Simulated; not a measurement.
The parent structure is PbI₂ in the CdI2 type structure (space group P-3m1, No. 164; a = 4.440 Å, c = 6.742 Å; layered).

The other end (x = 1) is SiI₂ in the CdI2 type structure (space group P-3m1, No. 164; a hypothetical phase, not in the database extracts checked): 30.70 Å³/atom, gap 1.25 eV; this end may not be an ambient phase.

Calculations: PBEsol-D3(BJ), without spin-orbit coupling, earlier PAW set.

Si replaces a fraction x of Pb; each row is one arrangement (x, atoms in the cell, starting space group or random), fully relaxed.

One change was made to it. Results:

```json
[
 {"quantity": "mixing energy (against an end that may be hypothetical)", "base": "–", "after": "+20 meV/atom"},
 {"quantity": "mean first-shell distances", "base": "–", "after": "Pb–I 3.154 Å (end compound 3.184 Å), Si–I 2.926 Å (end compound 2.884 Å)"},
 {"quantity": "deviation of the volume from the linear (Vegard-type) interpolation", "base": "–", "after": "+0.8 %"}
]
```

The change was x(Si) = 0.5, 6 atoms, C2/m. For comparison, the mean first-shell distances in the other runs: x(Si) = 0.5, 6 atoms, P2/m gives Pb–I 3.160 Å (end compound 3.184 Å), Si–I 2.918 Å (end compound 2.884 Å); x(Si) = 0.5, 6 atoms, P-3m1 gives Pb–I 3.161 Å (end compound 3.184 Å), Si–I 2.918 Å (end compound 2.884 Å).

Each cell is one ordered arrangement of few atoms, which overstates ordering effects compared with a random alloy. Spin-orbit coupling, missing from the scalar runs, can matter with I and Pb. Stability against distortions was not tested. The program warned that a D3 coordination switch lies within reach, so dispersion energies are less smooth here.
